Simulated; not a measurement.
# A computed series for SrIr2: response to strain

Consider SrIr2 in the cubic Laves (MgCu2 type) structure (space group Fd-3m, No. 227; a = 7.640 Å). Axes: x, y, z lie along the cube axes.

Strains are applied to the cell and any free atomic positions relax; under stress the whole cell relaxes.

All numbers come from an electronic-structure code, PBEsol, PAW, cutoff 420 eV, without spin-orbit coupling.

Notes on the quantities. pressure: mean of the normal stresses, compression positive; energy relative to the base: free energy F.

| variant | space group | pressure | energy relative to the base | shortest interatomic distance |
|---|---|---|---|---|
| base | Fd-3m (No. 227) | 0.0 GPa | 0 meV/atom | 2.701 Å |
| uniaxial strain ε_xx = +2.26 % | I4_1/amd (No. 141) | -3.5 GPa | +6.5 meV/atom | 2.701 Å |
| uniaxial stress, 2 GPa compression along z | I4_1/amd (No. 141) | – | +1.6 meV/atom | 2.689 Å |
| tensor shear ε_yz = +0.20 % | Imma (No. 74) | 0.0 GPa | +0.1 meV/atom | 2.696 Å |
| tensor shear ε_xz = +3.42 % | Imma (No. 74) | 0.6 GPa | +18 meV/atom | 2.609 Å |

Without a gap, meshes like the base's 11×11×11 leave anisotropic stresses uncertain by several tenths of a GPa, and small strain energies with them. Beyond what the load breaks, stability against distortions was not tested. All final runs are without spin polarisation.
